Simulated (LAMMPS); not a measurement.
Symmetric tilt boundaries about [001] in V (bcc) at 0 K, each the lowest of many starting structures.

Method: classical force field (static), pair style meam, file MoCoNiVFeAlCr_2nn.meam (LAMMPS).

```json
[
 {"rotation (°)": "22.6", "energy": "0.864 J/m²", "Σ": "13", "excess volume": "0.17 Å", "plane": "(510)"},
 {"rotation (°)": "36.9", "energy": "0.846 J/m²", "Σ": "5", "excess volume": "0.20 Å", "plane": "(310)"},
 {"rotation (°)": "53.1", "energy": "0.918 J/m²", "Σ": "5", "excess volume": "0.18 Å", "plane": "(210)"}
]
```
